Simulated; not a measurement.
Step 1 of the relaxation of Li interstitial in beta Si3N4, charge +1: positions (Å) and forces (eV/Å). Calculation: PBE, PAW (plane waves to 420 eV). 2×2×2 shifted k-points, no spin polarisation. The relaxation began from host sites, with small random moves. Other starts of this defect can end lower.

```
85
Lattice="7.6637 0.0000 0.0000 0.0000 13.2739 0.0000 0.0000 0.0000 8.7798" Properties=species:S:1:pos:R:3:forces:R:3 pbc="T T T"
Si     0.2348     2.7487     0.7503    0.1060   -0.8743   -1.2352
Si     1.3903     5.4844     0.7336    0.3623    0.4183   -0.1234
Si     1.5985     8.1762     2.1981    0.3824   -0.0638   -0.1365
Si     2.2005    11.7936     0.7379    1.7085   -2.3521    0.9413
Si     2.4367     1.2048     2.1539    1.0095   -1.6078    1.6408
Si     3.6172     3.9506     2.1939    0.0036    0.3666    0.2446
Si     4.0442     9.3248     0.7359   -0.1201    0.1959   -0.1559
Si     5.2676    12.1388     0.7606   -2.4757   -0.6888   -0.7652
Si     5.4346     1.5571     2.2503    0.0119    0.4722   -1.8496
Si     6.0609     5.1007     0.7232   -0.3607    0.3091    0.4336
Si     6.2744     7.7899     2.1920   -0.1563   -0.0807    0.3242
Si     7.4009    10.5583     2.1650    2.7384   -0.7244    3.0205
N      0.0055     4.4301     0.7364   -0.0423    0.3271    0.0025
N     -0.0052     8.8493     2.1875   -0.1622   -0.1033   -0.0469
N      1.0431     2.1404     2.1647   -1.6795    1.2890    0.5417
N      1.4231    11.2643     2.2324   -1.6544    0.0214   -1.7519
N      1.4255     6.4273     2.2007   -0.1335    0.2292   -0.1503
N      2.3698     0.2200     0.6908   -0.3263    0.2627    0.7711
N      2.4581     8.6223     0.7321   -0.4435   -0.1311   -0.0704
N      2.8060     4.4556     0.7319    0.0522   -0.3420   -0.1478
N      3.8328     2.2140     2.1862    0.0822    0.3510   -0.1134
N      3.8262    11.0629     0.7249    0.6246    0.8939    0.0973
N      4.8599     8.8180     2.1939    0.1130    0.2263    0.0514
N      5.2167     4.6535     2.2033    0.1336   -0.1978   -0.3370
N      5.2296    13.1248     2.1922    0.4745   -1.3176    0.1605
N      6.2392     6.8390     0.7395    0.0491   -0.1891   -0.2914
N      6.2975     1.9751     0.6750    0.3359   -0.4446    1.4970
N      6.6724    11.0536     0.7680   -1.5483    2.2287   -1.8628
Si     0.2204     2.7023     3.6595    0.4150   -0.1804    0.2312
Si     1.3817     5.4742     3.6556    0.3236    0.2637    0.2931
Si     1.5989     8.1742     5.1159    0.5111   -0.1385    0.1046
Si     2.2285    11.7355     3.6658    0.0698    0.4152    0.6316
Si     2.4370     1.1663     5.1275   -0.0451   -0.0138   -0.3994
Si     3.6102     3.9380     5.1263    0.1372    0.5208   -0.2102
Si     4.0480     9.3411     3.6593   -0.2096   -0.2381   -0.2019
Si     5.2241    12.1042     3.6609   -0.3137    0.2714    0.0874
Si     5.4320     1.5292     5.1158    0.2295   -0.0537    0.8152
Si     6.0624     5.1032     3.6664   -0.2429    0.1817   -0.0378
Si     6.2728     7.8052     5.1158   -0.0336   -0.2648    0.2186
Si     7.4433    10.5722     5.1184    0.4113    0.1319    0.2830
N      0.0005     4.4248     3.6672   -0.0167   -0.3232   -0.2340
N      0.0088     8.8482     5.1215   -0.6100    0.2587    0.0086
N      1.0211     2.1921     5.1266   -0.2822    0.0328    0.3112
N      1.3803    11.2796     5.1232    0.1334    0.3729    0.9905
N      1.4282     6.4296     5.1260   -0.1160    0.0890   -0.2670
N      2.4149     0.2043     3.6663    0.0217    0.5333   -0.7958
N      2.4464     8.6311     3.6561   -0.0096   -0.0284    0.0198
N      2.7957     4.4492     3.6619    0.1319   -0.2854   -0.1753
N      3.8353     2.2199     5.1183    0.0767   -0.3017    0.1130
N      3.8266    11.0685     3.6564    0.5401   -0.0191    0.0238
N      4.8576     8.8347     5.1178    0.2552    0.0649   -0.0099
N      5.2127     4.6597     5.1197   -0.1081   -0.3005    0.2373
N      5.2599    13.0646     5.1240    0.0368   -0.0638    0.0051
N      6.2372     6.8369     3.6637    0.1300    0.1804   -0.1769
N      6.2831     1.9928     3.6635    0.3613    0.1737    0.3169
N      6.6381    11.0793     3.6510   -0.3741    0.2088   -0.2228
Si     0.1687     2.7197     6.6141    1.6869   -0.4299   -0.8871
Si     1.3962     5.4776     6.5784   -0.1371    0.1891    0.1953
Si     1.6101     8.1738     8.0413    0.2477   -0.0905    0.1185
Si     2.2447    11.7649     6.6364    0.2070   -0.5003   -2.7516
Si     2.4975     1.1451     8.0333   -0.5071    1.0510   -0.6875
Si     3.6183     3.9346     8.0429   -0.2096    0.7496    0.0795
Si     4.0518     9.3325     6.5773   -0.2802   -0.3781    0.1136
Si     5.1892    12.0630     6.5767   -0.0305    1.5247   -0.4765
Si     5.3933     1.5674     8.0243    0.6447   -0.8371    0.4771
Si     6.0604     5.0961     6.5903   -0.1548    0.7367   -0.4544
Si     6.2684     7.7981     8.0556    0.1467   -0.2591   -0.3294
Si     7.3904    10.5922     8.0521    1.8979   -1.9306   -0.7551
N     -0.0050     4.4229     6.5777    0.1231    0.3122    0.2268
N      0.0047     8.8418     8.0472   -0.2960    1.0269    0.0593
N      1.0735     2.1678     8.0156   -1.0294    0.0802    1.2138
N      1.4022    11.3420     8.0304   -2.4470   -0.3061    1.6508
N      1.4289     6.4359     8.0457   -0.1299   -0.2144    0.0434
N      2.4684     0.2076     6.6017   -0.2190   -0.0764   -0.4896
N      2.4539     8.6271     6.5785   -0.0995    0.0453    0.0840
N      2.8035     4.4559     6.5855    0.2301   -0.3589    0.1437
N      3.8312     2.2060     8.0418   -0.1650    0.6292    0.1291
N      3.8323    11.0597     6.5761   -0.7067   -0.4949    0.1096
N      4.8634     8.8235     8.0405   -0.0573    0.3062    0.2683
N      5.2222     4.6477     8.0448   -0.2488   -0.3163    0.1632
N      5.2117    13.0601     8.0055    0.9342    0.4446    1.6175
N      6.2480     6.8483     6.5823   -0.0520   -0.2570    0.1331
N      6.3003     1.9748     6.6406   -0.9120   -0.2740   -1.6533
N      6.5990    11.1122     6.6233    1.0662   -0.7008   -0.8387
Li     0.0433     0.0309     0.0278   -0.0111    0.3670   -0.1521
```

The cell's energy here lies 1.60 eV above the relaxed end, reached after 6 steps.
